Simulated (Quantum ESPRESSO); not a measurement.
Worked example: self-consistent single point of RbH (Fm-3m, 2 atoms in the cell) in Quantum ESPRESSO.

Computed with PBEsol, GBRV 1.5 ultrasoft (PBESOL) pseudopotentials (plane waves; Quantum ESPRESSO).

The change in words: lattice scaled by 0.98. Reference geometry:
```
CELL_PARAMETERS angstrom
     -3.00408     0.00000     3.00408
      0.00000     3.00408     3.00408
     -3.00408     3.00408     0.00000
ATOMIC_POSITIONS crystal
  Rb 0.50000 0.50000 0.50000
  H  0.00000 0.00000 0.00000
```

Reference input (self-consistent single point, DFT, PBEsol, plane waves, GBRV 1.5 ultrasoft (PBESOL) pseudopotentials): ecutwfc = 40 Ry; ecutrho = 200 Ry; occupations = fixed; potentials = {Rb: rb_pbesol_v1.uspp.F.UPF, H: h_pbesol_v1.4.uspp.F.UPF}; K_POINTS = automatic 5 5 5 0 0 0; nbnd = 9; conv_thr = 1e-11 Ry. This run's input differs from it in these lines:

```diff
@@ -10,3 +10,3 @@
  ibrav = 2
- celldm(1) = 11.3537769129
+ celldm(1) = 11.1266998629
  nat = 2
@@ -25,3 +25,3 @@
 ATOMIC_POSITIONS angstrom
-Rb   -3.0040800000    3.0040800000    3.0040800000
+Rb   -2.9439980000    2.9439980000    2.9439980000
 H     0.0000000000    0.0000000000    0.0000000000
```

The program printed (abridged):

```
     Self-consistent Calculation

     iteration #  1     ecut=    40.00 Ry     beta= 0.70

     negative rho (up, down):  6.706E-02 0.000E+00

     total energy              =     -54.20744887 Ry
     estimated scf accuracy    <       0.31211749 Ry

     iteration #  2     ecut=    40.00 Ry     beta= 0.70

     negative rho (up, down):  6.906E-02 0.000E+00

     total energy              =     -54.29153641 Ry
     estimated scf accuracy    <       0.02402718 Ry

     iteration #  3     ecut=    40.00 Ry     beta= 0.70

     negative rho (up, down):  6.958E-02 0.000E+00

     total energy              =     -54.29517617 Ry
     estimated scf accuracy    <       0.00041893 Ry

   [... 4 blocks of this kind left out ...]

     iteration #  8     ecut=    40.00 Ry     beta= 0.70

     negative rho (up, down):  6.916E-02 0.000E+00

     total energy              =     -54.29523619 Ry
     estimated scf accuracy    <          1.3E-10 Ry

     iteration #  9     ecut=    40.00 Ry     beta= 0.70

     negative rho (up, down):  6.916E-02 0.000E+00
     End of self-consistent calculation

     highest occupied, lowest unoccupied level (ev):     2.4875    5.7792

!    total energy              =     -54.29523619 Ry
     estimated scf accuracy    <          4.8E-12 Ry

     convergence has been achieved in   9 iterations

     negative rho (up, down):  6.916E-02 0.000E+00

     Forces acting on atoms (cartesian axes, Ry/au):

     atom    1 type  1   force =     0.00000000    0.00000000    0.00000000
     atom    2 type  2   force =    -0.00000000   -0.00000000   -0.00000000

     Total force =     0.000000     Total SCF correction =     0.000000

     negative rho (up, down):  6.916E-02 0.000E+00
          total   stress  (Ry/bohr**3)                   (kbar)     P=        2.42
   0.00001644   0.00000000   0.00000000            2.42        0.00        0.00
   0.00000000   0.00001644   0.00000000            0.00        2.42        0.00
   0.00000000   0.00000000   0.00001644            0.00        0.00        2.42

   JOB DONE.
```

The run converged in 9 iterations. Against the reference run the free energy goes down by 1.3 meV/atom, the pressure goes from -0.48 to 0.24 GPa and the gap on the mesh goes from 3.274 to 3.292 eV.

The starting cell comes from a database of computed structures (which also holds hypothetical and non-ambient phases and stackings), without a prior relaxation at this level. For this run, on top of that: lattice scaled by 0.98.
